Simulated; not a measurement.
Take PbSe in the rock salt structure (space group Fm-3m, No. 225; a = 6.102 Å) as the base. Axes: x, y, z lie along the cube axes.

All numbers come from PBEsol, PAW, 420 eV (without spin-orbit coupling).

Strains are applied to the cell and any free atomic positions relax.

One change was made to it. Results:

```csv
quantity,base,after
energy relative to the base (free energy F),0 meV/atom,+2.6 meV/atom
"valley order (the lowest conduction-band minima on the path, energy above the VBM, named in the base's zone)","L along ⟨111⟩ 0.17 eV; a point along ⟨110⟩, about 0.6 Å⁻¹ from Γ 1.03 eV","L along [1-11] 0.21 eV; a point along [1-10], about 0.6 Å⁻¹ from Γ 1.06 eV"
```

Problem. Which change produced these results?
A) uniaxial strain ε_zz = −2.50 %
B) uniaxial strain ε_zz = +2.00 %
C) uniaxial strain ε_zz = +1.50 %

Solution. C, uniaxial strain ε_zz = +1.50 %. For comparison, the valley order in the other runs: uniaxial strain ε_zz = −2.50 % gives L along [1-11] 0.06 eV; a point along [1-10], about 0.6 Å⁻¹ from Γ 0.97 eV; uniaxial strain ε_zz = +2.00 % gives L along [1-11] 0.22 eV; a point along [1-10], about 0.6 Å⁻¹ from Γ 1.07 eV.

With Pb present, leaving out spin-orbit coupling can change the band edges. The levels and masses belong to the bands next to the band gap. No phonon test of stability was made.
